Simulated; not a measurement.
Consider TiC in the rock salt structure (space group Fm-3m, No. 225; a = 4.333 Å; relaxed with 0.1 eV smearing). Axes: x, y, z lie along the cube axes.

(Cell as relaxed with PBE.)

Levels (PAW, earlier PAW set): PBE (420 eV, no spin-orbit coupling); PBEsol (420 eV, scalar-relativistic without spin-orbit coupling).

Each level relaxes its own structure.

```
base                      PBE   PBEsol
-------------------  --------  -------
volume per atom      10.17 Å³  9.89 Å³
lattice parameter a   4.333 Å  4.293 Å
band gap                 zero     zero
```

Now apply this change: uniaxial strain ε_xx = −0.83 %, all other strain components held at zero; the atoms relax in the strained cell.

| quantity | PBE | PBEsol |
|---|---|---|
| energy relative to the base (free energy F) | +1.1 meV/atom | +1.2 meV/atom |
| pressure (mean of the normal stresses, compression positive) | 2.2 GPa | 2.3 GPa |

The two differ in detail. Neither level is exact; PBEsol is the comparison here, not a measurement.

Stability against distortions was not tested. All final runs are without spin polarisation.
